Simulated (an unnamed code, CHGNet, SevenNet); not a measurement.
**AlB2-type YSi₂: properties by level of theory**

The cell is an idealised one with every silicon site filled. The real hexagonal yttrium silicide has silicon vacancies, so its lattice constants aren't directly comparable with these.

| level (code) | equilibrium lattice constant a (Å) | lattice parameter c (Å) |
|---|---|---|
| CHGNet 0.3.0 | 4.086 | 3.995 |
| SevenNet-0 | [?] | [?] |
| LDA (unnamed code) | [?] | 3.867 |
| PBE-D3(BJ) (unnamed code) | [?] | [?] |
| r²SCAN+rVV10 (unnamed code) | 4.061 | [?] |

Fill in the missing entries.


- SevenNet-0, equilibrium lattice constant a (Å): 4.108
- SevenNet-0, lattice parameter c (Å): 3.954
- LDA (unnamed code), equilibrium lattice constant a (Å): 4.032
- PBE-D3(BJ) (unnamed code), equilibrium lattice constant a (Å): 4.053
- PBE-D3(BJ) (unnamed code), lattice parameter c (Å): 3.890
- r²SCAN+rVV10 (unnamed code), lattice parameter c (Å): 3.982

Caveats: the relaxation could not lower the start's symmetry, so the cell can be a saddle point above a distorted one (CHGNet 0.3.0, SevenNet-0, LDA, PBE-D3(BJ), r²SCAN+rVV10). The unnamed code's density-functional and Hartree–Fock values are scalar-relativistic unless marked +SOC, with PAW data made under PBE.

The crystal itself was run without spin with r²SCAN+rVV10; a magnetic state was not tried in these runs.

The computed numbers hold no vibrational or temperature effects.
